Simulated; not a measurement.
**Carrier doping in LaOF**

Consider LaOF (space group R-3m, No. 166; a = 4.013 Å, c = 20.068 Å (hexagonal axes)).

Carriers are added at fixed cell with a uniform background; the Fermi–Dirac width is that of 300 K.

Method: plane-wave PAW DFT at the PBEsol level (unnamed code 420 eV), scalar-relativistic without spin-orbit coupling.

Candidates:
(a) electrons 1.0×10^22 cm⁻³
(b) holes 1.0×10^22 cm⁻³
(c) holes 2.0×10^21 cm⁻³
(d) holes 3.0×10^21 cm⁻³
(e) electrons 2.0×10^21 cm⁻³

Before the change:

```
Item                           Result
----------------------------  -------
Gap between the host's bands  4.22 eV
```

Task: Order them by gap between the host's bands, lowest first.

Result: (a) electrons 1.0×10^22 cm⁻³ (3.59 eV), (e) electrons 2.0×10^21 cm⁻³ (4.12 eV), (c) holes 2.0×10^21 cm⁻³ (4.40 eV), (d) holes 3.0×10^21 cm⁻³ (4.50 eV), (b) holes 1.0×10^22 cm⁻³ (5.12 eV)

Charged cell with a jellium background: band edges are those of the host's band count, energies are not comparable with the neutral cell, and many-body gap narrowing is missing. No phonon test of stability was made.
